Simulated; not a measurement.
The parent structure is Mg2Ge in the anti-fluorite structure (space group Fm-3m, No. 225; a = 6.364 Å). Axes: x, y, z lie along the cube axes.

The values are results of PBEsol, scalar-relativistic without spin-orbit coupling, not measurements.

Perturbation: the cell is stretched by 0.50 % along z with no lateral relaxation, atoms relaxed at fixed cell.

Task: Predict the stress tensor and what it implies for the stiffness.

Result: Stress of the strained cell less that of the base (GPa, compression positive):
```
  -0.11    0.00    0.00
   0.00   -0.11    0.00
   0.00    0.00   -0.56
```

Then −Δσ_ii/ε with ε = 0.0050 gives relaxed-ion elastic constants: C33 ≈ 111 GPa.

Whether these cells are dynamically stable was not tested.
